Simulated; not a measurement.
A periodic model of molten zirconia (Zr20O40): The frame is taken from the liquid, at a set temperature of 3300 K (mean kinetic temperature of the stretch 3302 K), run with the CHGNet potential and a short-range wall. O atoms were pushed apart under 1.9 Å during the dynamics, to hinder bonds among them. The volume is set by the preparation, not predicted. It is a model cell: composition and starting density were chosen by hand, and all elements were melted together. The stretch lasted under a few ps.

```yaml
crystal:
  lattice:
    - [9.41021, 0.00000, 0.00000]
    - [0.00000, 9.41021, 0.00000]
    - [0.00000, 0.00000, 9.41021]
  atoms:
    - { symbol: Zr, position: [0.43814, 0.06193, 0.17858] }
    - { symbol: Zr, position: [0.72033, 0.20808, 0.05464] }
    - { symbol: Zr, position: [0.55975, 0.81627, 0.86031] }
    - { symbol: Zr, position: [0.11380, 0.81253, 0.14921] }
    - { symbol: Zr, position: [0.76017, 0.62694, 0.12565] }
    - { symbol: Zr, position: [0.22496, 0.58945, 0.67760] }
    - { symbol: Zr, position: [0.95626, 0.40988, 0.85613] }
    - { symbol: Zr, position: [0.64806, 0.48446, 0.73377] }
    - { symbol: Zr, position: [0.76630, 0.09386, 0.70493] }
    - { symbol: Zr, position: [0.38081, 0.94135, 0.53819] }
    - { symbol: Zr, position: [0.35229, 0.27338, 0.77256] }
    - { symbol: Zr, position: [0.39699, 0.63735, 0.33063] }
    - { symbol: Zr, position: [0.09330, 0.36923, 0.22212] }
    - { symbol: Zr, position: [0.16064, 0.01577, 0.86608] }
    - { symbol: Zr, position: [0.69581, 0.90783, 0.39743] }
    - { symbol: Zr, position: [0.93874, 0.77641, 0.65601] }
    - { symbol: Zr, position: [0.83646, 0.52696, 0.41807] }
    - { symbol: Zr, position: [0.45908, 0.30052, 0.41869] }
    - { symbol: Zr, position: [0.39669, 0.40629, 0.05069] }
    - { symbol: Zr, position: [0.98324, 0.07991, 0.34967] }
    - { symbol: O, position: [0.24401, 0.98043, 0.08671] }
    - { symbol: O, position: [0.04582, 0.83944, 0.94497] }
    - { symbol: O, position: [0.91442, 0.45254, 0.10467] }
    - { symbol: O, position: [0.49914, 0.27378, 0.19509] }
    - { symbol: O, position: [0.16621, 0.96254, 0.29589] }
    - { symbol: O, position: [0.55886, 0.28128, 0.66572] }
    - { symbol: O, position: [0.54595, 0.53978, 0.15027] }
    - { symbol: O, position: [0.73367, 0.62568, 0.57414] }
    - { symbol: O, position: [0.39855, 0.19216, 0.94517] }
    - { symbol: O, position: [0.90804, 0.20832, 0.15950] }
    - { symbol: O, position: [0.82767, 0.03374, 0.51876] }
    - { symbol: O, position: [0.73523, 0.71464, 0.31980] }
    - { symbol: O, position: [0.46544, 0.69998, 0.71650] }
    - { symbol: O, position: [0.44199, 0.47978, 0.83602] }
    - { symbol: O, position: [0.97467, 0.27575, 0.45942] }
    - { symbol: O, position: [0.26333, 0.64990, 0.15140] }
    - { symbol: O, position: [0.45452, 0.07703, 0.39078] }
    - { symbol: O, position: [0.69532, 0.06000, 0.95024] }
    - { symbol: O, position: [0.19183, 0.36235, 0.02494] }
    - { symbol: O, position: [0.15462, 0.39902, 0.74661] }
    - { symbol: O, position: [0.48288, 0.81705, 0.39708] }
    - { symbol: O, position: [0.06870, 0.94727, 0.69452] }
    - { symbol: O, position: [0.73146, 0.39621, 0.92955] }
    - { symbol: O, position: [0.34595, 0.92468, 0.77361] }
    - { symbol: O, position: [0.83235, 0.32995, 0.69187] }
    - { symbol: O, position: [0.89356, 0.89322, 0.30693] }
    - { symbol: O, position: [0.65889, 0.08143, 0.25214] }
    - { symbol: O, position: [0.03664, 0.17825, 0.88268] }
    - { symbol: O, position: [0.97589, 0.59102, 0.29942] }
    - { symbol: O, position: [0.76735, 0.88688, 0.76970] }
    - { symbol: O, position: [0.24813, 0.77554, 0.48632] }
    - { symbol: O, position: [0.02275, 0.58551, 0.58015] }
    - { symbol: O, position: [0.28758, 0.35017, 0.28289] }
    - { symbol: O, position: [0.33011, 0.15498, 0.60598] }
    - { symbol: O, position: [0.59122, 0.96406, 0.62089] }
    - { symbol: O, position: [0.51443, 0.87355, 0.04802] }
    - { symbol: O, position: [0.65036, 0.67218, 0.95156] }
    - { symbol: O, position: [0.68208, 0.38081, 0.42143] }
    - { symbol: O, position: [0.37138, 0.49443, 0.48054] }
    - { symbol: O, position: [0.99416, 0.63741, 0.81598] }
```

The numbers are results of PBE, scalar-relativistic without spin-orbit coupling (plane waves to 420 eV, PAW), not measurements. Sampling: the zone centre alone; Fermi-Dirac width 0.1 eV; no spin polarisation.

Problem. What static pressure (without the ions' kinetic part) does the frame have on this sampling and cutoff?

Solution. -2.09 GPa

Problem. Give the DFT forces beside those of the CHGNet potential, and the mean absolute difference of the components.

Solution. 
| atom | Fx | Fy | Fz | Fx CHGNet | Fy CHGNet | Fz CHGNet |
|---|---|---|---|---|---|---|
| Zr1 | -0.36 | -3.41 | -2.63 | -0.10 | -3.03 | -2.78 |
| Zr2 | 1.68 | 4.06 | 5.99 | 1.20 | 5.64 | 6.62 |
| Zr3 | -1.70 | 5.97 | -4.08 | -0.92 | 6.26 | -4.23 |
| Zr4 | 0.77 | 0.91 | -0.50 | 0.02 | 0.17 | -0.37 |
| Zr5 | -1.24 | -2.08 | -1.27 | -0.99 | -1.86 | -0.97 |
| Zr6 | -0.12 | 0.99 | -1.86 | 0.15 | 1.26 | -1.76 |
| Zr7 | 1.75 | -1.41 | 0.42 | 1.35 | -1.37 | 0.62 |
| Zr8 | -1.24 | -1.22 | -0.69 | -0.85 | -0.98 | -0.68 |
| Zr9 | -2.13 | -0.11 | 0.19 | -2.45 | 0.87 | 0.69 |
| Zr10 | -1.76 | -0.66 | 4.84 | -1.69 | -0.22 | 4.82 |
| Zr11 | -0.02 | 1.17 | -4.09 | -0.56 | 1.95 | -4.18 |
| Zr12 | -0.69 | 2.15 | -0.85 | -0.75 | 1.38 | -1.01 |
| Zr13 | -4.06 | 1.20 | -1.20 | -4.51 | 0.87 | -0.56 |
| Zr14 | 0.87 | -3.01 | 2.02 | 1.16 | -2.46 | 1.72 |
| Zr15 | -1.97 | 2.27 | -0.57 | -2.13 | 1.96 | -0.04 |
| Zr16 | -0.24 | 0.49 | 2.73 | -0.28 | 0.70 | 2.48 |
| Zr17 | -1.00 | -3.23 | 5.35 | -1.74 | -3.61 | 5.14 |
| Zr18 | 2.99 | -0.63 | 1.49 | 2.90 | -0.72 | 1.48 |
| Zr19 | 0.13 | 1.20 | 1.25 | 0.58 | 1.07 | 1.04 |
| Zr20 | -0.02 | 1.51 | 0.24 | -0.09 | 1.98 | 0.12 |
| O21 | 0.98 | 0.21 | -2.78 | 0.74 | 0.14 | -2.03 |
| O22 | 0.75 | 0.98 | 3.17 | 0.73 | 1.14 | 2.72 |
| O23 | -0.51 | 2.03 | -2.21 | -0.43 | 2.13 | -2.25 |
| O24 | 1.14 | -0.75 | -1.88 | 1.16 | -0.45 | -1.84 |
| O25 | -2.03 | 1.87 | 3.16 | -1.53 | 1.61 | 2.58 |
| O26 | -0.20 | 1.32 | 0.48 | 0.19 | 1.21 | 0.66 |
| O27 | -0.25 | 0.64 | 1.76 | -0.36 | 0.66 | 1.95 |
| O28 | 0.57 | 0.87 | 2.60 | 0.16 | 0.94 | 3.24 |
| O29 | 1.08 | -0.64 | 2.95 | 1.33 | -1.28 | 3.83 |
| O30 | 2.37 | -1.78 | 1.87 | 2.36 | -2.07 | 2.03 |
| O31 | 1.65 | -0.22 | -0.60 | 1.92 | 0.00 | -0.93 |
| O32 | -1.19 | -2.96 | -1.66 | -1.52 | -2.78 | -1.56 |
| O33 | -0.98 | -2.15 | -1.21 | -1.57 | -2.46 | -1.96 |
| O34 | -1.17 | -2.13 | 1.14 | -0.95 | -1.91 | 0.91 |
| O35 | 1.67 | -0.27 | -3.68 | 1.75 | -0.21 | -3.63 |
| O36 | 0.03 | -0.25 | 1.45 | 0.06 | -0.23 | 1.03 |
| O37 | -1.30 | 1.67 | -0.88 | -1.10 | 1.48 | -0.89 |
| O38 | -0.42 | -2.50 | -4.03 | -0.33 | -3.96 | -5.04 |
| O39 | -0.74 | 1.10 | 0.84 | -1.14 | 1.16 | 0.90 |
| O40 | 1.98 | 0.98 | -0.79 | 1.69 | 0.44 | -0.44 |
| O41 | 2.24 | -0.96 | -2.02 | 2.48 | -1.20 | -2.07 |
| O42 | -2.04 | -1.86 | -2.74 | -2.12 | -1.62 | -2.97 |
| O43 | -0.79 | 0.19 | -0.81 | -0.70 | 0.25 | -1.04 |
| O44 | -0.57 | 1.07 | -0.02 | -0.30 | 0.82 | 0.21 |
| O45 | 0.06 | 0.92 | 1.63 | 0.09 | 0.79 | 1.97 |
| O46 | 1.06 | 0.31 | -0.94 | 1.56 | 0.30 | -1.40 |
| O47 | 0.86 | -2.15 | -0.93 | 1.03 | -2.07 | -0.88 |
| O48 | -1.45 | 2.12 | -0.60 | -1.73 | 2.12 | -0.65 |
| O49 | 3.58 | 1.08 | -3.10 | 5.12 | 1.18 | -4.03 |
| O50 | 2.71 | -1.38 | -0.29 | 2.55 | -1.94 | -0.18 |
| O51 | -0.10 | -2.49 | 0.85 | -0.38 | -2.72 | 0.94 |
| O52 | 1.20 | 1.03 | -1.59 | 1.06 | 0.76 | -1.27 |
| O53 | 0.05 | 0.31 | 0.49 | 0.21 | 0.24 | 0.56 |
| O54 | -0.98 | 0.64 | -1.01 | -1.28 | 0.27 | -1.47 |
| O55 | -0.26 | 0.95 | -1.38 | -0.11 | 0.72 | -1.34 |
| O56 | -1.47 | 2.22 | 3.55 | -1.78 | 2.68 | 4.14 |
| O57 | 4.15 | -4.14 | 0.67 | 4.38 | -4.42 | 0.52 |
| O58 | -2.70 | -0.28 | -1.00 | -2.71 | -0.37 | -1.14 |
| O59 | -0.19 | 0.00 | 2.11 | -0.57 | 0.64 | 2.25 |
| O60 | -0.45 | -1.76 | 0.68 | -0.27 | -1.84 | 0.42 |
(forces in eV/Å)
Mean absolute difference 0.292 eV/Å against an r.m.s. DFT component of 1.91 eV/Å.
